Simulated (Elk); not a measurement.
## Several settings converged on Pt (Fm-3m, 1 atom in the cell)

```yaml
crystal:
  lattice:
    - [0.00000, 1.95412, 1.95412]
    - [1.95412, 0.00000, 1.95412]
    - [1.95412, 1.95412, 0.00000]
  atoms:
    - { symbol: Pt, position: [0.00000, 0.00000, 0.00000] }
```

Base method: PBEsol, all-electron FP-LAPW, Elk's shipped species files, APW+lo basis with extra local orbitals (Elk).

Base settings: xctype = 22; rgkmax = 8; swidth = 0.00367493 Ha; ngridk = 5 5 5; gmaxvr = 16 1/bohr; nxlo = 2; lorbcnd = true; rmtscf = 0.88; lmaxi = 3; maxscl = 100.

**The density cutoff**

The second cell is the first with its lattice scaled by 0.98.

The mesh stays at the base's, so the ladder's end is converged at best in this setting alone.

Only quantities that move along the ladder and can be compared are tabulated.

| gmaxvr | free energy less the last step's (meV/atom) | energy of the compressed cell less the first (meV/atom) |
|---|---|---|
| 5.6 1/bohr | 0.50 | 100.24 |
| 6.5 1/bohr | 0.57 | 100.18 |
| 7.3 1/bohr | 2.63 | 99.01 |
| 9.2 1/bohr | 2.01 | 99.17 |
| 10.3 1/bohr | 1.90 | 99.18 |
| 11.2 1/bohr | 1.30 | 99.13 |
| 13 1/bohr | 0.79 | 99.11 |
| 16 1/bohr | 0.00 | 99.07 |

Coarsest gmaxvr that holds the free energy within 1 meV/atom: not settled: the last two steps still differ by 0.79 meV/atom, over half the tolerance, so the ladder does not show it.

Coarsest gmaxvr that holds the energy of the compressed cell less the first within 0.2 meV/atom of the last step, with all finer ones: 7.3 1/bohr; the step before is off by 1.1 meV/atom.

The energy difference between the two cells stays within 1 meV/atom of the last step's from 7.3 1/bohr on, the total only from 13 1/bohr on: much of the error is common to both cells and cancels.

Elk raises any gmaxvr below twice the orbitals' plane-wave cutoff to that bound. So the row for 5.6 1/bohr, and perhaps that for 6.5 1/bohr, ran at a higher cutoff than the one listed, and their close agreement says nothing about convergence.

**The setting lmaxapw**

The mesh stays at the base's, so the ladder's end is converged at best in this setting alone.

Only quantities that move along the ladder and can be compared are tabulated.

```csv
lmaxapw,free energy less the last step's (meV/atom)
6,-109.28
7,-47.40
9,-4.84
10,-0.92
12,-0.08
14,0.00
```

Coarsest lmaxapw that holds the free energy within 0.5 meV/atom of the last step, with all finer ones: 12; the step before is off by 0.92 meV/atom.

On the base run: the starting cell has typed, rounded lattice constants, without a prior relaxation at this level. Its lattice was rescaled by up to half a per cent. Spin polarisation is off. Values depend on the basis (sphere radii, cutoffs, local orbitals), which need not be converged. Without a gap this mesh is coarse (it stands for a supercell whose shortest vector is 14 Å).

Left out of this page: 1 run of the series outside the window shown, repeating another row's setting, or not comparable.
